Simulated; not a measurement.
Cells marked so need not be the phases stable at ambient conditions, and some may be hypothetical.

The gap is the functional's own, uncorrected, and κ follows it; spin-orbit coupling is left out. Mid-gap values are interpolated between the computed energies.

A. In2S3 (R-3c, corundum, not sure to be the ambient phase, 10 atoms a cell, 22.3 Å³ an atom), along the normal of (001)
B. Ba3V2O8 (R-3m, not sure to be the ambient phase, 13 atoms a cell, 16.1 Å³ an atom, -4 GPa at this level), along the normal of (101)
C. K2Os(Cl2O)2 (I4/mmm, not sure to be the ambient phase, 9 atoms a cell, 25.5 Å³ an atom, -2 GPa at this level), along the normal of (110)
D. SnI₄ (P-43m, not sure to be the ambient phase, 5 atoms a cell, 44.7 Å³ an atom), along the normal of (110)
E. SrMg₂FeH₈ (P-3m1, not sure to be the ambient phase, 12 atoms a cell, 9.4 Å³ an atom), along the normal of (110)

**Question.** Put the candidates in order of mid-gap decay constant of the slowest evanescent state, highest first, for the program with PBEsol.

**Answer.** B (0.43 1/Å), C (0.38 1/Å), E (0.34 1/Å), D (0.09 1/Å), A (0.05 1/Å)
